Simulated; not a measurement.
Base system: AlN in the zinc blende structure (space group F-43m, No. 216; a = 4.342 Å). Axes: x, y, z lie along the cube axes.

Structures relaxed with LDA, scalar-relativistic without spin-orbit coupling.

Base:

Simulated powder pattern, Co Kα, λ = 1.79026 Å (kinematic, ideal powder, no thermal factors, no anomalous dispersion; the 8 strongest lines at most, above 2 %, up to 2θ = 90°):

| 2θ (°) | I/Imax (%) | hkl |
|---|---|---|
| 41.84 | 100 | (111) |
| 48.70 | 11 | (200) |
| 71.33 | 49 | (220) |
| 86.27 | 35 | (311) |

Modification: tensor shear ε_xy = +1.14 % (engineering shear γ = 0.0228), atoms relaxed at fixed cell.

After the change:

Simulated powder pattern, Co Kα, λ = 1.79026 Å (kinematic, ideal powder, no thermal factors, no anomalous dispersion; the 8 strongest lines at most, above 2 %, up to 2θ = 90°):

| 2θ (°) | I/Imax (%) | hkl |
|---|---|---|
| 41.51 | 100 | (111) |
| 42.18 | 98 | (1 -1 1) |
| 48.70 | 22 | (002) |
| 70.41 | 17 | (220) |
| 71.34 | 64 | (202) |
| 72.28 | 15 | (2 -2 0) |
| 85.62 | 24 | (311) |
| 86.95 | 23 | (3 -1 1) |

The indices refer to the base's conventional cell; one index is shown for lines that coincide. The space group is now Imm2 (No. 44).

The changed cell carries an imposed strain. Whether these cells are dynamically stable was not tested. This is not the structure that AlN has at room temperature and ambient pressure.
